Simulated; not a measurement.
A geometry from early in the relaxation of the (111)B surface of 3C silicon carbide, C-terminated, F on every top atom (bottom of the slab: 1 H on 1 bottom site).

Host crystal: 3C silicon carbide, with a band gap (PBE, scalar-relativistic without spin-orbit coupling).

```xyz
10
Lattice="3.0971 0.0000 0.0000 -1.5486 2.6822 0.0000 0.0000 0.0000 27.5000" Properties=species:S:1:pos:R:3 pbc="T T T"
Si     1.5486     0.8941     9.7157
C      0.0000     1.7881    10.3479
Si     0.0000     1.7881    12.2430
C      0.0000     0.0000    12.8747
Si     0.0000     0.0000    14.7708
C      1.5486     0.8941    15.4008
Si     1.5486     0.8941    17.2982
C      0.0000     1.7881    17.9548
H      1.5486     0.8941     8.2219
F      0.0000     1.7881    19.3313
```

Slab: 10 atoms, 11.0 Å thick at the start with caps and adatoms (thin: gaps and levels are the slab's own); k 10x10x1, smearing 0.025 eV, dipole-corrected; one frame; held to the start's symmetry, so lower structures may exist; no spin, no spin-orbit, no U.

Task: Which of the free atoms feel forces over three tenths of the largest in PBE, and what are they? Held atoms (counted from 1): 1, 2.

Result: 

| atom | Fx (eV/Å) | Fy | Fz |
|---|---|---|---|
| C8 | 0.00 | 0.00 | -1.57 |
| F10 | 0.00 | 0.00 | 1.25 |
